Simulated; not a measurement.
KVF3, magnetic orders

Base system: KVF3 in the cubic perovskite structure (space group Pm-3m, No. 221; a = 4.144 Å; ferromagnetic).

Each order is relaxed in cell and atoms; arrows give the starting signs on the magnetic atoms.

All numbers come from DFT with PBEsol+U (U_eff on d states: V 3.25 eV), PAW potentials and a 420 eV plane-wave cutoff, spin-orbit coupling left out.

Notes on the quantities. gap character: in this cell's own zone, which can be folded; energy relative to the base: σ→0; to 0.01 eV only: unlike meshes or grids; space group: of the atoms, moments ignored.

| case | gap character | band gap | energy relative to the base | space group | volume per atom |
|---|---|---|---|---|---|
| base | – | 2.16 eV | 0 meV/atom | Pm-3m (No. 221) | 14.23 Å³ |
| ↑↓ start, q = (0, 1/2, 1/2), 10 atoms | indirect, R → Γ | 2.62 eV | -5 meV/atom | P4/mmm (No. 123) | 14.19 Å³ |
| ↑↓ start, q = (1/2, 1/2, 1/2), 10 atoms | indirect, W → Γ | 2.90 eV | -7 meV/atom | Pm-3m (No. 221) | 14.16 Å³ |
| non-magnetic | – | zero | +0.71 eV/atom | Pm-3m (No. 221) | 13.32 Å³ |
| ↑↓ start, q = (0, 0, 1/2), 10 atoms | indirect, M → Γ | 2.35 eV | -2 meV/atom | P4/mmm (No. 123) | 14.21 Å³ |

The magnetic state is the one reached from the starting moments; the real material's order can differ, and small cells can't hold many antiferromagnetic ones. No phonon test of stability was made. A gap here joins edges of opposite spin (a spin-flip gap). Spin-polarised in the final run: ↑↓ start, q = (0, 1/2, 1/2), 10 atoms, base, ↑↓ start, q = (1/2, 1/2, 1/2), 10 atoms and ↑↓ start, q = (0, 0, 1/2), 10 atoms; the other runs are not. Many cubic perovskites are stable only at high temperature; tilts and polar distortions were not tested. The U values are a database's picks, fitted on other projectors than the ortho-atomic ones used here. Labels are those of the standard path for the cell's own space group.
